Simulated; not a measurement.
InP under load (space group F-43m), PBEsol with spin-orbit coupling, rigid bands. Condition of this run: hydrostatic pressure 15 GPa with spin-orbit coupling (the target of the relaxation). The cell is held in the zinc-blende structure, though real InP has turned to metallic rocksalt by this pressure, so the junction and channel below are hypothetical. Band gap 1.31 eV, N_c = 2.62e19 cm⁻³ and N_v = 1.90e19 cm⁻³ at 300 K, conductivity masses of 0.360 mₑ (electrons) and 0.464 mₑ (holes). Take k_BT = 0.02585 eV.

### Question
What built-in voltage has an abrupt junction with N_A = 1e17 and N_D = 1e17 cm⁻³, all dopants ionised?

### Answer
V_bi = E_g/e − (k_BT/e) ln(N_c N_v/(N_A N_D)) = 1.31 − 0.02585 × 10.82 = 1.03 V, for the computed gap.

### Question
What thermal injection velocity √(2k_BT/πm) limits a ballistic channel?

### Answer
8.97e6 cm/s for electrons and 7.90e6 cm/s for holes, a ratio of √(m_h/m_e) = 1.14, for dilute carriers.

### Question
Find the intrinsic carrier density and the intrinsic Fermi level.

### Answer
n_i = √(N_c N_v) exp(−E_g/2k_BT) = 2.23e19 × exp(−25.34) = 2.2e8 cm⁻³. The level lies (k_BT/2) ln(N_v/N_c) = -4 meV from mid-gap (positive towards the conduction band). Each 0.1 eV added to the gap lowers n_i by a factor of 6.9.

Rigid bands with the computed gap; masses take one relaxation time for all states.
